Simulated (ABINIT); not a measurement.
Input and output of a self-consistent single point for V₃Cr (Fm-3m, 4 atoms in the cell) (ABINIT).

Method of the run: Wu-Cohen GGA, norm-conserving pseudopotentials (PseudoDojo nc-sr-05 PBE standard, files made for PBE) (plane waves; ABINIT 10.0.3).

```
CELL_PARAMETERS angstrom
      0.00000     3.14027     3.14027
      3.14027     0.00000     3.14027
      3.14027     3.14027     0.00000
ATOMIC_POSITIONS crystal
  Cr 0.00000 0.00000 0.00000
  V  0.50000 0.50000 0.50000
  V  0.25000 0.25000 0.25000
  V  0.75000 0.75000 0.75000
```
Moments meant for the start (each program seeds them in its own way; μB, in the order of the atoms Cr V V V): 3.0 2.0 2.0 2.0.

Reference input (self-consistent single point, DFT, PBEsol, plane waves, norm-conserving pseudopotentials (PseudoDojo nc-sr-04 PBEsol standard)): pseudos = [Cr.upf, V.upf]; ecut = 94 Ry; nsppol = 2; occopt = 7; tsmear = 0.05 eV; ngkpt = 5 5 5; nshiftk = 1; shiftk = 0 0 0; potentials = PseudoDojo nc-sr-04 PBEsol standard; nband = 40; kptopt = 1; nstep = 80. This run's input differs from it in these lines:

```diff
@@ -1,2 +1,2 @@
-# V3Cr, PseudoDojo nc-sr-04 PBEsol standard
+# V3Cr, PseudoDojo nc-sr-05 PBE standard
 pp_dirpath "./"
@@ -19,2 +19,3 @@
 ecut 94 Ry
+ixc 23
 nsppol 2
```

Its files differ too (potentials: PseudoDojo nc-sr-04 PBEsol standard → PseudoDojo nc-sr-05 PBE standard).

Output, abridged:

```
--- !BeginCycle
solver: {iscf: 7, nstep: 80, nline: 4, wfoptalg: 0, }
tolerances: {toldfe: 1.00E-09, }
...

     iter   Etot(hartree)     deltaE(h) residm    vres2    magn
 ETOT  1  -307.91321076025    -3.08E+02 2.10E-01 3.63E+04 3.133
 ETOT  2  -291.18268499182     1.67E+01 1.57E-01 3.68E+05 1.132
 ETOT  3  -309.12943615171    -1.79E+01 8.68E-02 1.84E+04 2.075
 ETOT  4  -309.86229197533    -7.33E-01 2.68E-02 4.62E+03 1.819
 ETOT  5  -310.10261937708    -2.40E-01 1.05E-02 1.32E+03 1.722
   [... 22 lines left out ...]
 ETOT 28  -310.17833277812     1.32E-08 2.29E-04 3.28E-06 0.629
 ETOT 29  -310.17833277144     6.68E-09 6.62E-05 2.83E-06 0.631
 ETOT 30  -310.17833277238    -9.43E-10 2.12E-04 1.34E-06 0.631
 ETOT 31  -310.17833277153     8.53E-10 6.20E-05 4.22E-08 0.633
 At SCF step   31, etot is converged :
  for the second time, diff in etot=  8.529E-10 < toldfe=  1.000E-09

 Cartesian components of stress tensor (hartree/bohr^3)
  sigma(1 1)=  1.02240835E-03  sigma(3 2)=  0.00000000E+00
  sigma(2 2)=  1.02240835E-03  sigma(3 1)=  0.00000000E+00
  sigma(3 3)=  1.02240835E-03  sigma(2 1)=  0.00000000E+00

 Integrated electronic and magnetization densities in atomic spheres:
 Radius=ratsph(iatom), smearing ratsm=  0.0000. Diff(up-dn)=approximate z local magnetic moment.
 Atom    Radius    up_density   dn_density  Total(up+dn)  Diff(up-dn)
    1   2.00000     5.975656     5.705736     11.681392     0.269920
    2   2.00000     5.481960     5.095805     10.577765     0.386155
    3   2.00000     5.250719     5.315387     10.566105    -0.064668
   [... lines left out ...]
 Total magnetization (from the atomic spheres):             0.526740
 Total magnetization (exact up - dn):                       0.632745
 Fermi (or HOMO) energy (hartree) =   0.36710   Average Vxc (hartree)=  -0.45562
   [... lines left out ...]
total_energy        : -3.10178332771528E+02
total_energy_eV     : -8.44038167810086E+03
band_energy         : -3.52479106993601E+01
...

-Cartesian components of stress tensor (GPa)         [Pressure= -3.0080E+01 GPa]
- sigma(1 1)=  3.00802871E+01  sigma(3 2)=  0.00000000E+00
- sigma(2 2)=  3.00802871E+01  sigma(3 1)=  0.00000000E+00
- sigma(3 3)=  3.00802871E+01  sigma(2 1)=  0.00000000E+00

 Calculation completed.
```

The run converged in 31 iterations. Against the reference run the pressure goes from -30.60 to -30.08 GPa and the size of the net moment goes from 0.00 to 0.16 μB/atom. The two runs thus ended in different magnetic states, the reference without moments, so the shift in pressure isn't that of the functional and potentials alone. So small a moment in a metal can also depend on the k-mesh, here a coarse 5×5×5, and on the path to self-consistency.

The starting cell was generated: these elements placed on a structure prototype, without a prior relaxation; it need not be a known phase or ordering of this composition. The moments shrank to a small part of their start, a low-spin state that need not be the lowest. The potentials were made for another functional than the one used. With a pressure of about -30 GPa the cell is away from its equilibrium volume at this level.

Cost on one core of a shared machine: roughly 10 min.
